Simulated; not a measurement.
# CrCuO2: uniaxial strain ε_yy = −2.57 %

The parent structure is CrCuO₂ (space group R-3m, No. 166; a = 3.013 Å, c = 17.112 Å (hexagonal axes); ferromagnetic). Axes: x lies along a and z along c of the hexagonal cell.

The change: the cell is compressed by 2.57 % along y with no lateral relaxation; the atoms relax in the strained cell.

Level of theory: PBE (PAW; 420 eV plane waves; no spin-orbit coupling). Γ-centred 13×13×13 mesh, Fermi–Dirac width 0.05 eV.

The volume per atom shrinks by 0.29 Å³, from 11.21 Å³ to 10.92 Å³ and the space group goes from R-3m (No. 166) to C2/m (No. 12). The shortest interatomic distance drops by 0.008 Å, from 1.856 Å to 1.848 Å and the energy goes up by 5.6 meV/atom. The pressure (mean of the normal stresses, compression positive) goes from zero to 3.9 GPa and the band gap falls by 0.02 eV, from 1.08 eV to 1.06 eV. The gap character amounts to indirect, C₂–Y₂ (25 % along) → V₂ and the smallest direct gap drops by 0.02 eV, from 1.29 eV to 1.27 eV. The magnetic state remains ferromagnetic and the largest site moment stays essentially unchanged (2.42 μB against 2.39 μB). The largest internal atomic displacement is 0.014 Å and the stress (xx, yy, zz, yz, xz, xy; compression positive) is (2.1, 6.3, 3.3, 0.1, 0.0, 0.0) GPa.

Final structure:

```
CELL_PARAMETERS angstrom
      1.50635     0.84734     5.70392
     -1.50635     0.84734     5.70392
      0.00000    -1.69468     5.70392
ATOMIC_POSITIONS crystal
  Cu 0.00000 0.00000 0.00000
  Cr 0.50000 0.50000 0.50000
  O  0.10573 0.10573 0.11245
  O  0.89427 0.89427 0.88755
```

Cost of the whole job for the changed cell (relaxation, final SCF and bands): very roughly 6 core-minutes.

Stability against distortions was not tested. No Hubbard U is applied and the magnetic state is the run's own (CrCuO2 ferromagnetic); small cells can't hold the antiferromagnetic order that many such compounds have, so gaps and moments can be off. A gap here joins edges of opposite spin (a spin-flip gap). Labels are those of the standard path for the cell's own space group.
